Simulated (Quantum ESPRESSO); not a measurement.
# Quantum ESPRESSO run on HfZrW4 (F-43m, 6 atoms in the cell): self-consistent single point

Method of the run: PBEsol, PseudoDojo standard norm-conserving (PBESOL) pseudopotentials (plane waves; Quantum ESPRESSO).

This input was run:

```fortran
&control
  calculation = 'scf'
  prefix = 'pwscf'
  outdir = './tmp'
  pseudo_dir = './'
  tprnfor = .true.
  tstress = .true.
/
&system
  ibrav = 2
  A = 7.4820960000
  nat = 6
  ntyp = 3
  ecutwfc = 75
  occupations = 'smearing'
  smearing = 'fd'
  degauss = 0.0073499
/
&electrons
  conv_thr = 1.0d-10
  mixing_beta = 0.3
/
ATOMIC_SPECIES
Zr    91.2240  Zr.upf
Hf   178.4900  Hf.upf
W    183.8400  W.upf
ATOMIC_POSITIONS crystal
Zr    0.0000000000    0.0000000000    0.0000000000
Hf    0.7500000000    0.7500000000    0.7500000000
W     0.3750300000    0.3750300000    0.3750300000
W     0.8749100000    0.3750300000    0.3750300000
W     0.3750300000    0.3750300000    0.8749100000
W     0.3750300000    0.8749100000    0.3750300000
K_POINTS automatic
7 7 7  0 0 0
```

Log, with long lists cut:

```
     G-vector sticks info
     --------------------
     sticks:   dense  smooth     PW     G-vecs:    dense   smooth      PW
     Sum        2065    2065    583                62079    62079    9377

     bravais-lattice index     =            2
     lattice parameter (alat)  =      14.1391  a.u.
     unit-cell volume          =     706.6534 (a.u.)^3
     number of atoms/cell      =            6
     number of atomic types    =            3
     number of electrons       =        80.00
     number of Kohn-Sham states=           48
     kinetic-energy cutoff     =      75.0000  Ry
     charge density cutoff     =     300.0000  Ry
     scf convergence threshold =      1.0E-10
     mixing beta               =       0.3000
     number of iterations used =            8  plain     mixing
     Exchange-correlation= PBESOL
                           (   1   4  10   8   0   0   0)

     crystal axes: (cart. coord. in units of alat)
               a(1) = (  -0.500000   0.000000   0.500000 )
               a(2) = (   0.000000   0.500000   0.500000 )
               a(3) = (  -0.500000   0.500000   0.000000 )

     reciprocal axes: (cart. coord. in units 2 pi/alat)
               b(1) = ( -1.000000 -1.000000  1.000000 )
               b(2) = (  1.000000  1.000000  1.000000 )
               b(3) = ( -1.000000  1.000000 -1.000000 )

     ./Zr.upf
     Pseudo is Norm-conserving + core correction, Zval = 12.0
     Using radial grid of 1604 points,  6 beta functions with:

     ./Hf.upf
     Pseudo is Norm-conserving + core correction, Zval = 12.0
     Using radial grid of 1656 points,  8 beta functions with:

     ./W.upf
     Pseudo is Norm-conserving + core correction, Zval = 14.0
     Using radial grid of 1396 points,  8 beta functions with:

     atomic species   valence    mass     pseudopotential
     Zr               12.00    91.22400     Zr( 1.00)
     Hf               12.00   178.49000     Hf( 1.00)
     W                14.00   183.84000     W ( 1.00)

     24 Sym. Ops. (no inversion) found

   Cartesian axes

     site n.     atom                  positions (alat units)
         1        Zr     tau(   1) = (   0.0000000   0.0000000   0.0000000  )
         2        Hf     tau(   2) = (  -0.7500000   0.7500000   0.7500000  )
         3        W      tau(   3) = (  -0.3750300   0.3750300   0.3750300  )
         4        W      tau(   4) = (  -0.6249700   0.3750300   0.6249700  )
         5        W      tau(   5) = (  -0.6249700   0.6249700   0.3750300  )
         6        W      tau(   6) = (  -0.3750300   0.6249700   0.6249700  )

     number of k points=    20  Fermi-Dirac smearing, width (Ry)=  0.0073
                       cart. coord. in units 2pi/alat
        k(    1) = (   0.0000000   0.0000000   0.0000000), wk =   0.0058309
        k(    2) = (  -0.1428571   0.1428571  -0.1428571), wk =   0.0466472
        k(    3) = (  -0.2857143   0.2857143  -0.2857143), wk =   0.0466472
   [... 17 lines left out ...]

     Dense  grid:    62079 G-vectors     FFT dimensions: (  60,  60,  60)

     Initial potential from superposition of free atoms

     starting charge      79.9943, renormalised to      80.0000

     Self-consistent Calculation

     iteration #  1     ecut=    75.00 Ry     beta= 0.30
     Davidson diagonalization with overlap
     ethr =  1.00E-02,  avg # of iterations =  2.5

     Threshold (ethr) on eigenvalues was too large:
     Diagonalizing with lowered threshold

     Davidson diagonalization with overlap
     ethr =  2.75E-04,  avg # of iterations =  4.7

     total energy              =    -820.66627197 Ry
     estimated scf accuracy    <       0.25092442 Ry

     iteration #  2     ecut=    75.00 Ry     beta= 0.30
     Davidson diagonalization with overlap
     ethr =  3.14E-04,  avg # of iterations =  2.0

     total energy              =    -820.66868910 Ry
     estimated scf accuracy    <       0.07179518 Ry

     iteration #  3     ecut=    75.00 Ry     beta= 0.30
     Davidson diagonalization with overlap
     ethr =  8.97E-05,  avg # of iterations =  2.4

     total energy              =    -820.66585956 Ry
     estimated scf accuracy    <       0.02022340 Ry

   [... 9 blocks of this kind left out ...]

     iteration # 13     ecut=    75.00 Ry     beta= 0.30
     Davidson diagonalization with overlap
     ethr =  5.71E-12,  avg # of iterations =  5.0

     total energy              =    -820.67046278 Ry
     estimated scf accuracy    <          2.6E-10 Ry

     iteration # 14     ecut=    75.00 Ry     beta= 0.30
     Davidson diagonalization with overlap
     ethr =  3.23E-13,  avg # of iterations =  4.2

     End of self-consistent calculation

          k = 0.0000 0.0000 0.0000 (  7799 PWs)   bands (ev):

   -54.1727 -53.9882 -53.9882 -53.9882 -42.0562 -28.7568 -19.6580 -18.8060
   -18.8060 -18.8060 -18.5375 -18.5375 -17.8675 -17.8675 -17.8675 -17.6526
   -17.6526 -17.6526 -10.7115 -10.7115 -10.7115  -6.8603  -6.8603  -6.8603
    10.9411  13.3329  14.6464  14.6464  14.6464  16.2217  16.2217  16.2217
    16.6947  16.6947  18.6389  18.6389  19.4750  19.4750  19.4750  20.4968
    20.4968  20.4968  21.1611  21.1611  21.8892  21.8892  21.8892  22.2115

          k =-0.1429 0.1429-0.1429 (  7736 PWs)   bands (ev):

   -54.1660 -53.9951 -53.9882 -53.9882 -42.0562 -28.7570 -19.6022 -18.7893
   -18.7800 -18.7800 -18.5242 -18.5242 -17.9009 -17.9009 -17.8674 -17.7399
   -17.6638 -17.6638 -10.7124 -10.7111 -10.7111  -6.8628  -6.8595  -6.8595
    11.2043  13.5260  14.7484  14.7783  14.7783  15.9750  16.2942  16.2942
    16.7981  16.7981  18.6344  18.6344  19.0569  19.2721  19.2721  20.4519
    20.5180  20.5180  21.0723  21.0723  21.5866  21.8256  21.9360  21.9360

   [... 18 blocks of this kind left out ...]

     the Fermi energy is    19.3027 ev

!    total energy              =    -820.67046278 Ry
     estimated scf accuracy    <          8.9E-12 Ry
     smearing contrib. (-TS)   =      -0.00623569 Ry
     internal energy E=F+TS    =    -820.66422708 Ry

     The total energy is F=E-TS. E is the sum of the following terms:
     one-electron contribution =    -125.36650259 Ry
     hartree contribution      =     104.33836707 Ry
     xc contribution           =    -180.25695523 Ry
     ewald contribution        =    -619.37913633 Ry

     convergence has been achieved in  14 iterations

     Forces acting on atoms (cartesian axes, Ry/au):

     atom    1 type  1   force =     0.00000000    0.00000000    0.00000000
     atom    2 type  2   force =     0.00000000   -0.00000000    0.00000000
     atom    3 type  3   force =     0.00033488   -0.00033488   -0.00033488
     atom    4 type  3   force =    -0.00033488   -0.00033488    0.00033488
     atom    5 type  3   force =    -0.00033488    0.00033488   -0.00033488
     atom    6 type  3   force =     0.00033488    0.00033488    0.00033488

     Total force =     0.001160     Total SCF correction =     0.000002

          total   stress  (Ry/bohr**3)                   (kbar)     P=       80.27
   0.00054565   0.00000000   0.00000000           80.27        0.00        0.00
   0.00000000   0.00054565   0.00000000            0.00       80.27        0.00
   0.00000000   0.00000000   0.00054565            0.00        0.00       80.27

   JOB DONE.
```

The run converged in 14 iterations.

The starting cell comes from a database of computed structures (which also holds hypothetical and non-ambient phases and stackings), without a prior relaxation at this level. Its lattice was rescaled by a random factor within 2.5 % of one. Spin polarisation is off. With a pressure of about 8 GPa the cell is away from its equilibrium volume at this level.

Cost on one core of a shared machine: roughly 6 min.
